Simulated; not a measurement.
BaTiO3: response to strain

Take BaTiO3 (space group P4mm, No. 99; a = 3.985 Å, c = 4.204 Å) as the base. Axes: x, y, z lie along a, b, c of the conventional cell.

Strains are applied to the cell and any free atomic positions relax; under biaxial strain the out-of-plane vector relaxes too; under stress the whole cell relaxes.

Levels (PAW, earlier PAW set): PBE (420 eV, no spin-orbit coupling); r2SCAN (500 eV, scalar-relativistic without spin-orbit coupling).

The base cell above is that of PBE; each level relaxes its own structures.

Notes on the quantities. energy relative to the base: free energy F.

```tsv
case	energy relative to the base, PBE	energy relative to the base, r2SCAN
biaxial strain −0.74 %, plane normal [001], relaxed out of plane	+1.0 meV/atom	+1.3 meV/atom
biaxial strain +2.06 %, plane normal [001], relaxed out of plane	+8.2 meV/atom	+9.5 meV/atom
biaxial strain +4.12 %, plane normal [001], relaxed out of plane	+32 meV/atom	+37 meV/atom
isotropic strain +3.88 %	+60 meV/atom	+67 meV/atom
uniaxial stress, 3 GPa compression along x	+2.1 meV/atom	+1.6 meV/atom
uniaxial stress, 1 GPa compression along z	+0.6 meV/atom	+0.4 meV/atom
```

The two levels differ by at most about 7.6 meV/atom. They put the cases in the same order.

Stability under load was not tested beyond the relaxation. The final runs are not spin-polarised.
